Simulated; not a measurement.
Consider a (110) superlattice of 11 layers of Sn and 5 of CdTe (both in the zinc blende type), in-plane lattice that of InSb; the cell holds Sn22Cd5Te5; the substrate's cell, relaxed on its own mesh, departs from cubic by 0.3 %.

The numbers are results of PBE (plane waves to 420 eV, PAW), not measurements. No spin–orbit coupling; with elements this heavy it can move edges by tenths of an eV. Its k-point mesh 7×5×1, Fermi–Dirac width 0.01 eV.

Question: Predict its period and gap.

Answer: 
| Quantity | Result |
|---|---|
| period | 37.69 Å |
| in-plane lattice vector | 4.696 Å |
| strain of bulk Sn held on this lattice, in plane and along the normal | -0.25 and -0.50 %, then +0.45 % |
| strain of bulk CdTe held on this lattice, in plane and along the normal | +0.37 and +0.11 %, then -0.18 % |
| PBE gap of the superlattice over the mesh and listed points off it | closed, bands overlapping by 0.2 eV |
